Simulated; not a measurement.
Effective masses and thermopower of AlN (F-43m)

Data:

```xyz
2
Lattice="0.0000 2.1888 2.1888 2.1888 0.0000 2.1888 2.1888 2.1888 0.0000" Properties=species:S:1:pos:R:3 pbc="T T T"
Al     0.0000     0.0000     0.0000
N      3.2833     3.2833     3.2833
```

Method: r2SCAN, rigid bands (plane waves, PAW, scalar-relativistic). Condition of this run: functional r2SCAN on the same cell. How the cell was made: cell and atoms relaxed with PBEsol.

| Quantity | Result |
|---|---|
| band gap | 3.94 eV |
| electron conductivity mass (300 K, dilute) | 0.38 mₑ |
| hole conductivity mass (300 K, dilute) | 1.39 mₑ |
| effective density of states N_c (300 K) | 1.7e19 cm⁻³ |
| effective density of states N_v (300 K) | 6.2e20 cm⁻³ |
| density-of-states mass, electrons | 0.78 mₑ |
| density-of-states mass, holes | 8.5 mₑ |
| Seebeck coefficient, n-type 1e19 cm⁻³, 300 K | -270 μV/K |
| best n-type power factor at 300 K for τ = 10 fs (best axis; densities from 1e16 to 1e21 cm⁻³ tried, whether or not they can be reached) | 7.7 μW/(cm·K²) at 1e20 cm⁻³ |
| Seebeck coefficient, p-type 1e19 cm⁻³, 300 K | 542 μV/K |

Rigid bands; masses and Seebeck coefficients take one relaxation time τ for all states and one kind of carrier; polarons and phonon drag are left out. Spin-orbit coupling is left out; where it splits the top of the valence band, N_v and the p-type Seebeck coefficient come out somewhat high without it. Geometry: cell and atoms relaxed with PBEsol.

AlN (F-43m) is not the form stable at room temperature and pressure; it is a metastable, high-pressure, high- or low-temperature or hypothetical form.
